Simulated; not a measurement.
A structure of Pd 3C with intrinsic stacking, 8 layers off equilibrium:

```xyz
8
Lattice="2.7900 0.0000 0.0000 -1.3950 2.4162 0.0000 0.0000 0.0000 18.2243" Properties=species:S:1:pos:R:3 pbc="T T T"
Pd     0.0000     0.0000     0.0000
Pd     0.0000     1.6108     2.2780
Pd     0.0000     3.2216     4.5561
Pd     0.0000     0.0000     6.8341
Pd     0.0000     1.6108     9.1121
Pd     0.0000     3.2216    11.3902
Pd     0.0000     0.0000    13.6682
Pd     0.0000     1.6108    15.9462
```

All values below come from PBE (plane waves to 420 eV, PAW). Spin–orbit coupling is left out. Its k-point mesh 27×27×6, Fermi–Dirac width 0.1 eV.

### Question
What forces act on the atoms (eV/Å, in the order given), and what is the pressure?

### Answer
| atom | Fx | Fy | Fz |
|---|---|---|---|
| Pd1 | 0.000 | 0.000 | 0.061 |
| Pd2 | 0.000 | 0.000 | 0.059 |
| Pd3 | 0.000 | 0.000 | -0.011 |
| Pd4 | 0.000 | 0.000 | -0.001 |
| Pd5 | 0.000 | 0.000 | 0.001 |
| Pd6 | 0.000 | 0.000 | 0.011 |
| Pd7 | 0.000 | 0.000 | -0.059 |
| Pd8 | 0.000 | 0.000 | -0.061 |

Pressure: 0.18 GPa.
